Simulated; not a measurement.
HfO2 (P4₂/nmc, No. 137; start mp-1018721; high-temperature phase): equilibrium volume per atom by level of theory

No measured value is used here.

```tsv
level (code)	value (Å³/atom)
LDA	10.64
PBE	(withheld)
PBEsol	10.95
PBE-D3(BJ)	11.18
PBE-D4	11.21
```

Q: What belongs in the gaps?

A: 
- PBE, value (Å³/atom): 11.40

Density-functional levels without +SOC have no spin–orbit coupling. LDA, PBE, PBEsol, PBE-D3(BJ), PBE-D4: the relaxation could not lower the start's symmetry, so the cell can be a saddle point above a distorted one. The program's density-functional and Hartree–Fock values are scalar-relativistic unless marked +SOC, with PAW data made under PBE.

A start named mp-… is a Materials Project structure, which can be a computed phase never made.
